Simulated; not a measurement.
The parent structure is Mg3Sb2 (space group P-3m1, No. 164; a = 4.596 Å, c = 7.272 Å).

Now apply this change: an isotropic linear strain of −2.23 %; the atoms relax in the strained cell.

Levels (PAW): PBE (420 eV, no spin-orbit coupling); r2SCAN (500 eV, spin-orbit coupling left out); HSE06 (420 eV, without spin-orbit coupling); PBE+SOC (420 eV, noncollinear with spin-orbit coupling).

At the geometry relaxed with PBE, these levels gave the following band gaps, in shuffled order: (a) 0.07 eV, (b) 0.51 eV, (c) 0.19 eV, (d) 0.58 eV.

Q: Match each gap to its level.

A: (a) PBE+SOC; (b) r2SCAN; (c) PBE; (d) HSE06.

Single points use the geometry relaxed with PBE. The hybrid gap comes from the SCF mesh plus the semilocal run's edge points and a few special points and is an upper bound. Differences between runs with and without spin-orbit coupling are approximate. Spin-orbit coupling, missing from the scalar runs, can matter with Sb. Whether these cells are dynamically stable was not tested. A zero or small gap of Mg3Sb2 can be the functional's error rather than a property of the material.
